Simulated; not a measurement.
Cells marked so need not be the phases stable at ambient conditions, and some may be hypothetical.

 Where the default PAW files enter, the runs use the earlier of the program's two default sets.

By PBEsol, each system below comes out a metal.

Ballistic conductance counts the channels of both spins, as a mean over 0.1 eV about the Fermi level; spin-orbit coupling is left out.

A. Co (Fd-3m, not sure to be the ambient phase, 6 atoms a cell, 11.1 Å³ an atom, -2 GPa at this level), current normal to (110), imposed ferromagnetic order
B. Fe$_{2}$Ge (P6_3/mmc, not sure to be the ambient phase, 6 atoms a cell, 12.3 Å³ an atom, -9 GPa at this level), current normal to (111), imposed ferromagnetic order
C. Mn (P6_3/mmc, hcp (Mg type), not sure to be the ambient phase, 2 atoms a cell, 10.8 Å³ an atom, -12 GPa at this level), current normal to (001), run without spin polarization (no magnetic order tried)
D. Mn5Ge3 (P6_3/mcm, not sure to be the ambient phase, 16 atoms a cell, 14.0 Å³ an atom, -9 GPa at this level), current normal to (100), imposed ferromagnetic order

Order them by ballistic conductance per area (highest first) at the level PBEsol run with an electronic-structure code.

C (2.0 × 10¹⁵ S/m²), A (1.0 × 10¹⁵ S/m²), B (0.89 × 10¹⁵ S/m²), D (0.36 × 10¹⁵ S/m²)
